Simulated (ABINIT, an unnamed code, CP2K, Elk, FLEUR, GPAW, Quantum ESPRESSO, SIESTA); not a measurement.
## Li₂Se (Fm-3m, 3 atoms in the cell) computed with different codes at matched settings

Self-consistent single point, at a second geometry (lattice scaled by 0.98). First geometry:

```xyz
3
Lattice="0.0000 2.9760 2.9760 2.9760 0.0000 2.9760 2.9760 2.9760 0.0000" Properties=species:S:1:pos:R:3 pbc="T T T"
Li     4.4641     4.4641     4.4641
Li     1.4880     1.4880     1.4880
Se     0.0000     0.0000     0.0000
```

Shared settings, as the unnamed code writes them: kpoints.mp_grid.grid = 7 7 7; scf.occupations.method = fermi_dirac; scf.occupations.width = 0.01 eV. Potentials and cutoffs stand in the table.

```csv
code,model,ΔF from the first geometry (meV/atom),pressure (GPa),gap on the mesh (eV),cutoff
ABINIT,"PBE, norm-conserving pseudopotentials (PseudoDojo nc-sr-05 PBE standard)",14.2,3.52,3.049,86 Ry
SIESTA,"GGA PBE, numerical atomic orbitals DZP, PseudoDojo PBE standard norm-conserving potentials (rewritten from UPF to PSML)",17.2,3.78,3.286,grid 400 Ry
Quantum ESPRESSO,"PBE, GBRV 1.5 ultrasoft (PBE) pseudopotentials",14.3,3.54,3.041,40 Ry
CP2K,"PBE, GPW, DZVP-MOLOPT-SR-GTH basis, GTH-PBE potentials (GTH_POTENTIALS)",17.3,4.06,3.401,grid 400 Ry
unnamed code,"PBE, default PAW files",14.1,3.51,3.049,default
GPAW,"PBE, GPAW PAW datasets PBE (gpaw-data 1.0.1)",17.2,4.08,3.039,600 eV
Elk,"PBE, all-electron FP-LAPW, Elk's shipped species files, APW+lo basis with extra local orbitals",23.2,–,3.032,rgkmax 8
FLEUR,"PBE, all-electron FLAPW (FLEUR), scalar-relativistic valence",11.1,–,3.200,Kmax 3.8 1/bohr
```

A dash marks a value that a program does not give, or that is left out as unsure.

Gaps are read on the mesh.

The spread over the programs that give each value: ΔF from the first geometry within 12.1 meV/atom; pressure within 0.57 GPa; gap on the mesh within 0.369 eV.

SIESTA and CP2K use small atom-centred bases, whose incompleteness enters pressures, forces and empty levels differently from a plane-wave cutoff. Elk and FLEUR treat all electrons, but the usual bases taken here (sphere radii, linearisation, local orbitals, empty states) were not tested for convergence, so the values are no reference for the others. The unnamed code's pressure is given at a fixed set of plane waves, as the other plane-wave codes print theirs. In the gap, SIESTA (by 0.241), CP2K (by 0.356) and FLEUR (by 0.155) lie more than 0.12 eV from the median of the plane-wave programs.

The starting cell comes from a database of computed structures (which also holds hypothetical and non-ambient phases and stackings), without a prior relaxation at this level. For this run, on top of that: lattice scaled by 0.98.

Keys are those of the unnamed code.
